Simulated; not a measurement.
Start of a relaxation of a bare SnTe wire along [100], square section, 18 atoms a period:

```yaml
crystal:
  lattice:
    - [17.50000, 0.00000, 0.00000]
    - [0.00000, 17.50000, 0.00000]
    - [0.00000, 0.00000, 6.41000]
  atoms:
    - { symbol: Sn, position: [0.31686, 0.31686, 0.00000] }
    - { symbol: Te, position: [0.31686, 0.31686, 0.50000] }
    - { symbol: Te, position: [0.31686, 0.50000, 0.00000] }
    - { symbol: Sn, position: [0.31686, 0.50000, 0.50000] }
    - { symbol: Sn, position: [0.31686, 0.68314, 0.00000] }
    - { symbol: Te, position: [0.31686, 0.68314, 0.50000] }
    - { symbol: Te, position: [0.50000, 0.31686, 0.00000] }
    - { symbol: Sn, position: [0.50000, 0.31686, 0.50000] }
    - { symbol: Sn, position: [0.50000, 0.50000, 0.00000] }
    - { symbol: Te, position: [0.50000, 0.50000, 0.50000] }
    - { symbol: Te, position: [0.50000, 0.68314, 0.00000] }
    - { symbol: Sn, position: [0.50000, 0.68314, 0.50000] }
    - { symbol: Sn, position: [0.68314, 0.31686, 0.00000] }
    - { symbol: Te, position: [0.68314, 0.31686, 0.50000] }
    - { symbol: Te, position: [0.68314, 0.50000, 0.00000] }
    - { symbol: Sn, position: [0.68314, 0.50000, 0.50000] }
    - { symbol: Sn, position: [0.68314, 0.68314, 0.00000] }
    - { symbol: Te, position: [0.68314, 0.68314, 0.50000] }
```

The numbers are results of PBE (plane waves to 420 eV, PAW), not measurements. Mesh 1×1×6. No spin polarisation. It repeats along c; a and b span vacuum. An idealised model, cut from the bulk lattice. Values not marked SOC lack spin–orbit coupling. On relaxing, bonds broke or formed, so the name tells the start alone. Fermi–Dirac width 0.02 eV. Atoms and the period are free.

Task: What does it relax into, and how much energy is released?

Result: The free energy falls by 0.716 eV a period.

```yaml
crystal:
  lattice:
    - [17.50000, 0.00000, 0.00000]
    - [0.00000, 17.50000, 0.00000]
    - [0.00000, 0.00000, 6.34774]
  atoms:
    - { symbol: Sn, position: [0.32891, 0.32891, 0.00000] }
    - { symbol: Te, position: [0.32294, 0.32294, 0.50000] }
    - { symbol: Te, position: [0.31653, 0.50000, 0.00000] }
    - { symbol: Sn, position: [0.32250, 0.50000, 0.50000] }
    - { symbol: Sn, position: [0.32891, 0.67109, 0.00000] }
    - { symbol: Te, position: [0.32294, 0.67706, 0.50000] }
    - { symbol: Te, position: [0.50000, 0.31653, 0.00000] }
    - { symbol: Sn, position: [0.50000, 0.32250, 0.50000] }
    - { symbol: Sn, position: [0.50000, 0.50000, 0.00000] }
    - { symbol: Te, position: [0.50000, 0.50000, 0.50000] }
    - { symbol: Te, position: [0.50000, 0.68347, 0.00000] }
    - { symbol: Sn, position: [0.50000, 0.67750, 0.50000] }
    - { symbol: Sn, position: [0.67109, 0.32891, 0.00000] }
    - { symbol: Te, position: [0.67706, 0.32294, 0.50000] }
    - { symbol: Te, position: [0.68347, 0.50000, 0.00000] }
    - { symbol: Sn, position: [0.67750, 0.50000, 0.50000] }
    - { symbol: Sn, position: [0.67109, 0.67109, 0.00000] }
    - { symbol: Te, position: [0.67706, 0.67706, 0.50000] }
```
